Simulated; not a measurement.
## Cs2SnI6, pressure series

The reference is Cs$_{2}$SnI$_{6}$ (space group Fm-3m, No. 225; a = 11.550 Å).

Cell and atoms are relaxed at each pressure.

All numbers come from PBEsol, no spin-orbit coupling.

Notes on the quantities. enthalpy: H = E + PV relative to the base's energy.

```csv
change,band gap,enthalpy,lattice parameter a
base,zero,–,11.550 Å
pressure −1 GPa,0.55 eV,-0.29 eV/atom,12.344 Å
pressure 0.3 GPa,zero,+0.08 eV/atom,11.456 Å
pressure 0.7 GPa,zero,+0.18 eV/atom,11.354 Å
pressure 1.5 GPa,zero,+0.38 eV/atom,[?]
pressure 3 GPa,zero,+0.74 eV/atom,10.985 Å
pressure 5 GPa,zero,+1.18 eV/atom,10.777 Å
pressure 7.5 GPa,zero,+1.71 eV/atom,10.585 Å
pressure 10 GPa,zero,+2.21 eV/atom,10.432 Å
```

Problem. What belongs in the blanks?

Solution. 
- pressure 1.5 GPa, lattice parameter a: 11.197 Å

With I present, leaving out spin-orbit coupling can change the band edges. Load acts through the strain it causes; cell and atoms are relaxed under it. No phonon test of stability was made. No other phases were tried under pressure. All final runs are without spin polarisation. The zero or small gap of Cs2SnI6 can change with the level of theory.
